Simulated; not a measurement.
## By hand: formation energy of the neutral C_Si + C_i in SiC (4H, P6₃mc)

We look at the formation energy of the neutral C_Si + C_i in SiC (4H, P6₃mc). Reaction: 3 C (graphite) + 63 SiC (4H) → cell A.

A: a supercell of 128 sites of SiC (4H, P6₃mc) with C on a Si site (3 C at 1.41–1.51 Å); C off the lattice sites (3 C at 1.41–1.51 Å); the closest two of these centres are 1.4 Å apart; spin state with PBE: parallel moments, net moment 2.0 μB a cell.

Setting: static, neutral cells (PAW) whose structures rest at the PBE+D3(BJ) level. The program runs with its default PAW set. Other levels take these structures. The lattices are those relaxed with PBE+D3(BJ), so at other levels the solids can be strained, which adds to the spread. Larger cells are relaxed from a start prepared with the learned potential CHGNet till forces fall under 0.03 eV/Å, which some starts already meet. The PAW files were made for PBE and serve at the other functionals too. Space groups of crystals are read within 0.01 Å. No search over spin orders was made beyond those shown. Mesh and cell size may move defect energies by 0.1 eV or more. The value holds for the reservoirs listed; other chemical potentials shift it.

Total energies of the cells in eV, at zero smearing width. They compare only within one column; the weights balance every element.

```csv
cell,atoms,weight,PBE+D3(BJ),PBEsol
A: SiC:C_Si + C_i,129,+1,-56676.20707,-55462.90355
C (graphite),4,−3/4,-1004.33912,-986.75221
SiC (4H),128,−63/64,-56816.66248,-55597.29527
```

PBE+D3(BJ): (-56676.20707) − 3/4 × (-1004.33912) − 63/64 × (-56816.66248) = 5.949 eV.

PBEsol: (-55462.90355) − 3/4 × (-986.75221) − 63/64 × (-55597.29527) = 5.748 eV.

What follows from the PBE+D3(BJ) value: The value above is the C-rich limit, with C (graphite) as reservoir. The host forms with -0.28 eV/atom at this level, so before it gives way to its other element Δμ(C) can go down to -0.28 × 2 = -0.56 eV (other compounds may narrow the range). The defect takes up 3 C, so the C-poor limit is 5.95 − 3 × (-0.56) = 7.63 eV.
